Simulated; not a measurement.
**AlRu: response to strain**

Take AlRu in the CsCl type structure (space group Pm-3m, No. 221; a = 2.977 Å; relaxed with 0.1 eV smearing) as the base. Axes: x, y, z lie along the cube axes.

Strains are applied to the cell and any free atomic positions relax; under biaxial strain the out-of-plane vector relaxes too.

Computed with PBEsol, PAW, 420 eV (without spin-orbit coupling).

Candidates:
(a) biaxial strain +0.83 %, plane normal [111], relaxed out of plane
(b) biaxial strain −2.08 %, plane normal [111], relaxed out of plane
(c) biaxial strain −1.25 %, plane normal [111], relaxed out of plane
(d) biaxial strain −1.67 %, plane normal [111], relaxed out of plane

Notes on the quantities. energy relative to the base: free energy F.

Order them by energy relative to the base, lowest first.

(a) biaxial strain +0.83 %, plane normal [111], relaxed out of plane (+2.5 meV/atom), (c) biaxial strain −1.25 %, plane normal [111], relaxed out of plane (+5.9 meV/atom), (d) biaxial strain −1.67 %, plane normal [111], relaxed out of plane (+11 meV/atom), (b) biaxial strain −2.08 %, plane normal [111], relaxed out of plane (+17 meV/atom)

Whether these cells are dynamically stable was not tested. All final runs are without spin polarisation.
